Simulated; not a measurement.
Start of a relaxation of a free zigzag chain of I atoms:

```yaml
crystal:
  lattice:
    - [13.00000, 0.00000, 0.00000]
    - [0.00000, 11.00000, 0.00000]
    - [0.00000, 0.00000, 4.93000]
  atoms:
    - { symbol: I, position: [0.43865, 0.50000, 0.00000] }
    - { symbol: I, position: [0.56135, 0.50000, 0.50000] }
```

Computed with PBE (plane waves to 420 eV, PAW). Mesh 1×1×62. No spin polarisation, so a magnetic state wasn't tested. It repeats along c; a and b span vacuum. A hypothetical model. Values not marked SOC lack spin–orbit coupling. Fermi–Dirac width 0.02 eV. Atoms and the period are free within the starting symmetry, which keeps all bonds along the chain equal, so pairing into I₂ molecules can't occur here.

What does it relax into, and how much energy is released?

The free energy falls by 0.824 eV a period.

```yaml
crystal:
  lattice:
    - [13.00000, 0.00000, 0.00000]
    - [0.00000, 11.00000, 0.00000]
    - [0.00000, 0.00000, 5.61593]
  atoms:
    - { symbol: I, position: [0.46775, 0.50000, 0.00000] }
    - { symbol: I, position: [0.53225, 0.50000, 0.50000] }
```
